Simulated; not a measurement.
**PBE against r2SCAN: VN, biaxial strain +2.27 %, plane normal [111], relaxed out of plane**

Consider VN in the rock salt structure (space group Fm-3m, No. 225; a = 4.118 Å; relaxed with 0.1 eV smearing). Axes: x, y, z lie along the cube axes.

(Cell as relaxed with PBE.)

Levels (PAW): PBE (420 eV, no spin-orbit coupling); r2SCAN (500 eV, no spin-orbit coupling).

Each level relaxes its own structure.

| base | PBE | r2SCAN |
|---|---|---|
| volume per atom | 8.73 Å³ | 8.72 Å³ |
| lattice parameter a | 4.118 Å | 4.116 Å |
| band gap | zero | zero |
| largest site moment | 0.00 μB | 0.65 μB |

It is then changed as follows: biaxial strain +2.27 %, plane normal [111], relaxed out of plane (Cartesian); in-plane vectors clamped, the third vector and the atoms free.

| quantity | PBE | r2SCAN |
|---|---|---|
| ratio −ε⊥/ε∥ | 0.91 | 0.83 |
| energy relative to the base (free energy F) | +13 meV/atom | +8.0 meV/atom |
| pressure (mean of the normal stresses, compression positive) | -7.1 GPa | -4.3 GPa |

PBE's ratio −ε⊥/ε∥ lies 0.08 above r2SCAN's; PBE's energy relative to the base lies 5.4 meV/atom above r2SCAN's; PBE's pressure lies 2.8 GPa below r2SCAN's. Neither level is exact; r2SCAN is the comparison here, not a measurement.

The magnetic state is the one reached from the starting moments; the real material's order can differ, and small cells can't hold many antiferromagnetic ones. No phonon test of stability was made. PBE's base lost its seeded moments, while r2SCAN's stayed ferromagnetic, though real VN has no magnetic order. The comparison is thus between a non-magnetic and a ferromagnetic state. r2SCAN's moment is also sensitive to the settings: the base relaxed with 0.05 eV smearing and a 19×19×19 k-mesh has 0.30 μB on V, against 0.65 μB here with 0.1 eV and 24×24×24. Spin-polarised in the final run: r2SCAN biaxial strain +2.27 %, plane normal [111], relaxed out of plane and r2SCAN base; the other runs are not.
